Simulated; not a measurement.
Base system: MgB2 (space group P6/mmm, No. 191; a = 3.064 Å, c = 3.498 Å; relaxed with 0.1 eV smearing). Axes: x lies along a and z along c of the hexagonal cell.

Calculations: plane-wave PAW DFT at the PBEsol level (unnamed code 420 eV), without spin-orbit coupling.

One thing is altered: an isotropic linear strain of −3.00 %; the atoms relax in the strained cell.

Q: Predict the stress tensor and what it implies for the stiffness.

A: Stress of the strained cell less that of the base (GPa, compression positive):
```
   19.0     0.0     0.0
    0.0    19.0     0.0
    0.0     0.0    12.4
```

Then B = −ΔP/(ΔV/V₀) with ΔV/V₀ = -0.0873 gives secant stiffness values (nonlinear terms included at this strain): B (at held cell shape, above the free-shape value) ≈ 192 GPa.

As a check, the harmonic strain energy −½ V₀ Δσ:ε is 45 meV/atom; the computed energy rise is 40 meV/atom.

Whether these cells are dynamically stable was not tested. All final runs are without spin polarisation.
